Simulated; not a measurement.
We consider a trilayer of WS2 with vacuum between its periodic images (within 0.1 Å of P-6m2, No. 187, 9 atoms in the cell; start mp-1025571; a measured phase of this formula has another space group), described by r²SCAN (plane waves, PAW).

Numerical settings: plane-wave cutoff 560 eV, 12×12×2 k mesh (along the axes of the cell as run), Fermi–Dirac smearing 0.01 eV, no spin polarisation, scalar-relativistic PAW data made under PBE.

Cell (relaxed at this level):

```yaml
crystal:
  lattice:
    - [3.18141, 0.00000, 0.00000]
    - [-1.59071, 2.75519, 0.00000]
    - [0.00000, 0.00000, 28.68928]
  atoms:
    - { symbol: W, position: [0.00000, 0.00000, 0.65966] }
    - { symbol: W, position: [0.66667, 0.33333, 0.88759] }
    - { symbol: W, position: [0.66667, 0.33333, 0.43187] }
    - { symbol: S, position: [0.00000, 0.00000, 0.94193] }
    - { symbol: S, position: [0.00000, 0.00000, 0.48624] }
    - { symbol: S, position: [0.66667, 0.33333, 0.71402] }
    - { symbol: S, position: [0.00000, 0.00000, 0.83323] }
    - { symbol: S, position: [0.00000, 0.00000, 0.37754] }
    - { symbol: S, position: [0.66667, 0.33333, 0.60530] }
```

Q: Estimate the band gap, smallest direct gap on the k points sampled and Γ–Γ gap that the calculation returns.

A: 
* **band gap**: 1.48 eV
* **smallest direct gap on the k points sampled**: 1.89 eV
* **Γ–Γ gap**: 2.65 eV

Note: the cell holds a stack of three WS2 layers and then a wide empty gap along c, so the gaps are those of a trilayer, not of bulk WS2. The level has no dispersion term, so the spacing of the layers can rest on weak binding.

Spin–orbit coupling is not included.

A start named mp-… is a Materials Project structure, which need not be a measured phase.

The program is a first-principles code.
